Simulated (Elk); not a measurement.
Short convergence ladders for ZnTe (R3m, 2 atoms in the cell)

```xyz
2
Lattice="0.0000 3.0408 3.0408 3.0408 0.0000 3.0408 3.0408 3.0408 0.0000" Properties=species:S:1:pos:R:3 pbc="T T T"
Zn     0.0289     0.0289     0.0289
Te     1.5204     1.5204     1.5204
```

Base method: PBE, all-electron FP-LAPW, Elk's shipped species files, APW+lo basis with extra local orbitals (Elk).

Base settings: xctype = 20; rgkmax = 8; swidth = 0.00183747 Ha; ngridk = 3 3 3; gmaxvr = 16 1/bohr; nxlo = 2; lorbcnd = true; rmtscf = 0.92; lmaxi = 2; maxscl = 100.

**The basis cutoff**

The second cell is the first with its lattice scaled by 0.98.

The mesh stays at the base's, so the ladder's end is converged at best in this setting alone.

Only quantities that move along the ladder and can be compared are tabulated; the gap is left out on so coarse a mesh.

```tsv
rgkmax	free energy less the last step's (meV/atom)	energy of the compressed cell less the first (meV/atom)
4.73	4123.67	-94.84
5.37	2072.44	76.80
5.93	1162.64	83.10
6.69	463.06	56.50
7.59	137.44	60.66
8	67.84	62.95
9.3	0.00	59.92
```

Coarsest rgkmax that holds the energy of the compressed cell less the first within 2 meV/atom: not settled: the last two steps still differ by 3.0 meV/atom, over half the tolerance, so the ladder does not show it.

Coarsest rgkmax that holds the free energy within 5 meV/atom: not settled: the last two steps still differ by 68 meV/atom, over half the tolerance, so the ladder does not show it.

**The setting lmaxapw**

The mesh stays at the base's, so the ladder's end is converged at best in this setting alone.

Only quantities that move along the ladder and can be compared are tabulated; the gap is left out on so coarse a mesh.

```csv
lmaxapw,free energy less the last step's (meV/atom)
6,-13.03
7,-5.97
9,-0.62
12,0.00
14,0.00
```

Coarsest lmaxapw that holds the free energy within 1 meV/atom of the last step, with all finer ones: 9; the step before is off by 6.0 meV/atom.

On the base run: the starting cell has typed, rounded lattice constants, without a prior relaxation at this level. Its lattice was rescaled by up to half a per cent. One atom was moved a little off its site on purpose. Values depend on the basis (sphere radii, cutoffs, local orbitals), which need not be converged.
